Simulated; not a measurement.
ZrSi (model structure, within 0.1 Å of P6₃/mmc, No. 194, 8 atoms in the cell): properties by level of theory

```json
[
 {"level (code)": "PBE", "volume per atom (Å³/atom)": "20.69", "formation enthalpy (eV/atom)": "-0.503"},
 {"level (code)": "PBEsol", "volume per atom (Å³/atom)": "20.06", "formation enthalpy (eV/atom)": "-0.525"},
 {"level (code)": "PBE-D3(BJ)", "volume per atom (Å³/atom)": "19.99", "formation enthalpy (eV/atom)": "-0.526"}
]
```

The program's density-functional and Hartree–Fock values are scalar-relativistic unless marked +SOC, with PAW data made under PBE.

The computed numbers hold no vibrational or temperature effects.

A model structure was made by putting elements into a prototype or built by hand; it is no filed structure, need not be a known phase, and can be a saddle point held by its symmetry.

The program is a first-principles code.
